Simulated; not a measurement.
Consider a 20-atom cell of (Sr,Pb)ZrO3 started in the perovskite structure, site fractions Sr 0.750, Pb 0.250, short-range order -0.33 among the nearest mixed sites of the first mixed sublattice (0 is random, a negative value favours unlike neighbours), space group Pm at the end. Its start:

```
CELL_PARAMETERS angstrom
      4.12664     4.17918    -0.00133
     -4.13868     4.19140     0.00220
     -0.00354     0.00090     8.34369
ATOMIC_POSITIONS crystal
  Sr 0.00381 0.97659 0.99937
  Sr 0.00471 0.02196 0.49907
  Pb 0.50288 0.52246 0.99864
  Sr 0.50904 0.53515 0.49830
  Zr 0.50467 0.00631 0.25017
  Zr 0.50409 0.00739 0.74743
  Zr 0.00475 0.49753 0.25046
  Zr 0.00432 0.49838 0.74733
  O  0.56442 0.97349 0.99890
  O  0.43684 0.97963 0.49908
  O  0.95003 0.52828 0.99895
  O  0.07296 0.47017 0.49899
  O  0.29590 0.70310 0.22444
  O  0.29762 0.70156 0.77255
  O  0.71280 0.28584 0.28165
  O  0.70840 0.29081 0.71626
  O  0.20321 0.19495 0.21738
  O  0.19935 0.19311 0.78006
  O  0.79330 0.78505 0.29057
  O  0.79574 0.78939 0.70921
```

Calculation: PBE (plane waves to 420 eV, PAW). Scalar-relativistic, without spin–orbit coupling; with elements this heavy it can move edges by tenths of an eV. Its k-point mesh 4×4×3, Fermi–Dirac width 0.01 eV.

Predict the alloy's volume, bond lengths and gap.


```
Item                                                                                              Value
---------------------------------------------------------  --------------------------------------------
volume per atom                                                                                14.24 Å³
Sr–Zr bonds (within 1.22 times the sum of covalent radii)  3.590 Å on average, from 3.451 to 3.730 (24)
O–Sr bonds (within 1.22 times the sum of covalent radii)   2.723 Å on average, from 2.539 to 2.983 (24)
O–Zr bonds (within 1.22 times the sum of covalent radii)   2.117 Å on average, from 2.068 to 2.179 (24)
Pb–Zr bonds (within 1.22 times the sum of covalent radii)   3.600 Å on average, from 3.521 to 3.686 (8)
PBE gap over the mesh and listed points off it                                                  3.50 eV
```
